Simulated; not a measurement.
Start from BeSe in the zinc blende structure (space group F-43m, No. 216; a = 5.129 Å).

The change: cell and atoms relaxed at a pressure of 0.3 GPa.

Levels (PAW): PBEsol (420 eV, no SOC); r2SCAN (500 eV, no SOC); HSE06 (420 eV, spin-orbit coupling left out).

One geometry, relaxed with PBEsol, under each level:

Notes on the quantities. hole mass: degenerate bands, along [100]. HSE06 levels at special points: given at Γ, X, K and U only, not at L.

```tsv
level	band gap	lowest conduction level above the VBM at special points	electron mass	hole mass	pressure
PBEsol	2.46 eV	X 2.46 eV; K 3.63 eV; U 3.63 eV; L 4.31 eV	0.84 mₑ along k, 0.26 mₑ across (at X)	0.23, 0.46, 0.46 mₑ (at Γ)	3.0 kbar
r2SCAN	3.08 eV	X 3.08 eV; K 4.24 eV; U 4.24 eV; L 4.99 eV	0.83 mₑ along k, 0.26 mₑ across (at X)	0.25, 0.47, 0.47 mₑ (at Γ)	19.2 kbar
HSE06	[?]	[?]	–	–	–
```

**Question.** Give the withheld HSE06 results.

**Answer.** 
- HSE06, band gap: 3.44 eV
- HSE06, lowest conduction level above the VBM at special points: X 3.44 eV; K 4.64 eV; U 4.64 eV; Γ 5.56 eV

Single points use the geometry relaxed with PBEsol. Their cutoffs differ, which shifts pressures a little. HSE06 was sampled on its mesh, a few special points and the semilocal edge points, so its gap is an upper bound. Load acts through the strain it causes; cell and atoms are relaxed under it. Masses are band curvatures over ±0.01 Å⁻¹ around the edge. Along k means along the line from Γ to the band edge. Whether these cells are dynamically stable was not tested.
